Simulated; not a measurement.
Results of PBE+SOC (PAW) for cubic perovskite CsCdF₃.

Numerical settings: plane-wave cutoff 520 eV, PAW data made under PBE.

Computed at the level's own relaxed cell.

Problem. Estimate the equilibrium volume per atom and equilibrium lattice constant a that the calculation returns.

Solution. 
- equilibrium volume per atom: 18.89 Å³/atom
- equilibrium lattice constant a: 4.554 Å

Note: the relaxation could not lower the start's symmetry, so the cell can be a saddle point above a distorted one.

The computed numbers hold no vibrational or temperature effects.

It cost roughly 9 core-minutes of CPU time.
